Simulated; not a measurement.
System: spinel CdAl2O4. Method: PBE (PAW).

Run with plane-wave cutoff 520 eV, 8×8×8 k mesh, Fermi–Dirac smearing 0.01 eV, scalar-relativistic PAW data made under PBE.

Response to compression and expansion:

```tsv
V (Å³/atom)	P (GPa)	direct gap at Γ (eV)
10.399	7.71	2.908
10.616	3.65	2.800
10.832	0.00	2.693
11.049	-3.29	2.588
11.266	-6.25	2.485
```

A straight line through the gaps at Γ against ln V gives a volume deformation potential dE_g(Γ)/d ln V of -5.3 eV: the gap at Γ widens under compression.

Spin–orbit coupling is not included.
